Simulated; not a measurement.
**BaF₂ (Pnma, No. 62, 12 atoms in the cell; start mp-555585; a measured phase of this formula has another space group)**

The numbers are results of PBEsol (PAW), not measurements.

Numerical settings: plane-wave cutoff 520 eV, 6×8×4 k mesh (along the axes of the cell as run), Fermi–Dirac smearing 0.01 eV, scalar-relativistic PAW data made under PBE.

Cell (relaxed at this level):

```xyz
12
Lattice="6.6443 0.0000 0.0000 0.0000 4.0126 0.0000 0.0000 0.0000 7.8578" Properties=species:S:1:pos:R:3 pbc="T T T"
Ba     1.6598     3.0094     0.8997
Ba     4.9845     1.0031     6.9582
Ba     1.6624     1.0031     4.8286
Ba     4.9819     3.0094     3.0293
F      0.1847     1.0031     2.6165
F      6.4596     3.0094     5.2413
F      3.1374     3.0094     6.5455
F      3.5069     1.0031     1.3124
F      4.2603     1.0031     4.4814
F      2.3840     3.0094     3.3764
F      5.7061     3.0094     0.5525
F      0.9382     1.0031     7.3054
```

For BaF₂ (Pnma, No. 62, 12 atoms in the cell; start mp-555585; a measured phase of this formula has another space group), the band gap is 7.05 eV (on the SCF k mesh).

Note: the relaxation could not lower the start's symmetry, so the cell can be a saddle point above a distorted one.

Spin–orbit coupling is not included.

Static lattice: no zero-point or thermal effects.

Computing time: roughly 6 core-minutes.

A start named mp-… is a Materials Project structure, which need not be a measured phase.
